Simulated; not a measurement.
We look at the formation energy of GaN (wurtzite, P6₃mc) from the elements. Reaction: Ga (Cmce) + 1/2 N2 (gas) → GaN (wurtzite). The sign is products less reactants. The value is per atom of the solid.

GaN (wurtzite, P6₃mc), 4 atoms in the cell, strained: lattice held at the given values, k-point mesh 11×11×6 on the run's own vectors.
```
GaN
1.0
    3.18893     0.00000     0.00000
   -1.59446     2.76169     0.00000
    0.00000     0.00000     5.19236
Ga N
2 2
Direct
  0.66667   0.33333   0.49908
  0.33333   0.66667   0.99908
  0.66667   0.33333   0.87592
  0.33333   0.66667   0.37592
```

Ga (Cmce), 4 atoms in the cell, k-point mesh 16×16×14 on the run's own vectors. Conventional cell: a = 4.593 Å, b = 7.736 Å, c = 4.577 Å, α = β = γ = 90.00°.

An isolated N2 molecule (singlet) in a box of 11 × 11 × 13 Å.

Computed with an electronic-structure code (plane waves, PAW), its PAW set soft_1, cutoff 420 eV, 500 eV for r2SCAN. The structures are at rest with PBE, within the held lattices; other levels are single points on them. HSE06 runs on coarser k-point meshes, mended by the PBE difference between the two meshes. Some cells are metallic or hold partly filled levels, where a hybrid on a coarse mesh is less sure. Neutral cells; Fermi-Dirac smearing of at most 0.10 eV in the solids, energies taken to zero width. The lattices are those relaxed with PBE or held as stated, so at other levels the solids can be strained, which adds to the spread. A dispersion term (D3(BJ), or D4 for r2SCAN) was computed beside these levels and is taken off wherever the name lacks it. Nuclei at rest; no vibrational terms.

Problem. What value does r2SCAN give?

Solution. -0.66 eV/atom, for Ga (Cmce) + 1/2 N2 (gas) → GaN (wurtzite).

Problem. What do the other levels give, and how wide is the spread?

Solution. 
```json
[
 {"Method": "HSE06", "value (eV/atom)": "-0.56", "less r2SCAN": "0.10"}
]
```

The levels shown span 0.10 eV/atom, from r2SCAN (-0.66) to HSE06 (-0.56).

The program is an electronic-structure code.
